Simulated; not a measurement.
# CdO (model structure, started from the BeO type, P4₂/mnm, No. 136, 8 atoms in the cell)

Method: PBEsol (plane waves, PAW).

Numerical settings: plane-wave cutoff 520 eV, 6×6×10 k mesh (along the axes of the cell as run), Fermi–Dirac smearing 0.01 eV, scalar-relativistic PAW data made under PBE.

Cell (relaxed at this level):

CdO is taken in the tetragonal space group P4₂/mnm (No. 136), Pearson symbol tP8. Cell: a = b = 6.0916 Å, c = 3.6257 Å, α = β = γ = 90.00°. Cd on 4g has 4 O at 2.156–2.221 Å. O on 4f has 4 Cd at 2.156–2.221 Å. (Neighbours: up to the widest gap in distance over summed covalent radii, below 1.35, at either atom; cation-cation and far metal-metal contacts left out.)

band gap: 0.05 eV (indirect, on the SCF k mesh; band edges between mesh points could make it smaller or close it)
bulk modulus: 82.3 GPa

Note: the bulk modulus is −V dP/dV from two relaxed cells at ±2 % in volume; the relaxation could raise the start's symmetry but not lower it, so the cell can be a saddle point.

Spin–orbit coupling is not included; it can close the smallest gap of 0.05 eV.

The computed numbers hold no vibrational or temperature effects.

Computing time: very roughly 3 core-minutes.

A model structure was made by putting elements into a prototype or built by hand; it is no filed structure, need not be a known phase, and can be a saddle point held by its symmetry.
